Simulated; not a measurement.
# PBE against PBEsol: GaP, Ga → As

The reference is GaP in the zinc blende structure (space group F-43m, No. 216; a = 5.506 Å).

(Cell as relaxed with PBE.)

Levels (PAW, earlier PAW set): PBE (420 eV, no spin-orbit coupling); PBEsol (420 eV, without spin-orbit coupling).

Each level relaxes its own structure.

| base | PBE | PBEsol |
|---|---|---|
| volume per atom | 20.87 Å³ | 20.11 Å³ |
| lattice parameter a | 5.506 Å | 5.439 Å |
| band gap | 1.58 eV | 1.45 eV |

One thing is altered: every Ga is replaced by As; the structure is relaxed again.

| quantity | PBE | PBEsol |
|---|---|---|
| lattice parameter a | 5.857 Å | [?] |
| band gap | zero | [?] |

Q: What does PBEsol give?

A: 
- lattice parameter a, PBEsol: 5.761 Å
- band gap, PBEsol: zero

PBE's lattice parameter a lies 0.096 Å above PBEsol's (1.7 %); the two agree on the band gap. Neither level is exact; PBEsol is the comparison here, not a measurement.

No phonon test of stability was made. As relaxed here, AsP is a hypothetical phase, not in the database extracts checked. The final runs are not spin-polarised.
